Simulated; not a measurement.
# A computed series for ZrN: thickness series

Take ZrN in the rock salt structure (space group Fm-3m, No. 225; a = 4.586 Å) as the base. Axes: x, y, z lie along the cube axes.

Free-standing slabs (2 atom(s) a layer) normal to the z axis with 15 Å of vacuum; in-plane cell held at bulk.

All numbers come from r2SCAN (plane waves to 500 eV, PAW, no spin-orbit coupling), earlier PAW set.

Notes on the quantities. excess energy per area of both faces: slab less bulk energy over the cell's area: twice a surface energy; uncertain by up to 0.2 J/m²; layer's space group: with vacuum.

```tsv
case	excess energy per area of both faces	thickness between the outermost nuclei	layer's space group	shortest interatomic distance
base	–	–	–	229.3 pm
1 layer	–	–	P4/mmm (No. 123)	229.3 pm
2 layers	3.2 J/m²	2.33 Å	P4/nmm (No. 129)	223.1 pm
3 layers	3.1 J/m²	4.74 Å	P4/mmm (No. 123)	215.7 pm
4 layers	3.2 J/m²	6.93 Å	P4/nmm (No. 129)	213.3 pm
5 layers	3.1 J/m²	9.29 Å	P4/mmm (No. 123)	217.8 pm
6 layers	3.1 J/m²	11.56 Å	P4/nmm (No. 129)	[?]
7 layers	3.2 J/m²	13.85 Å	P4/mmm (No. 123)	216.1 pm
```

Task: Some entries are withheld; estimate them.

Result: 
- 6 layers, shortest interatomic distance: 213.5 pm

The excess energy carries the mismatch between the slab's and the bulk's meshes. Stability against distortions was not tested. The final runs are not spin-polarised. An odd electron count without spin: ZrN.

The program is a quantum-chemistry and plane-wave code.
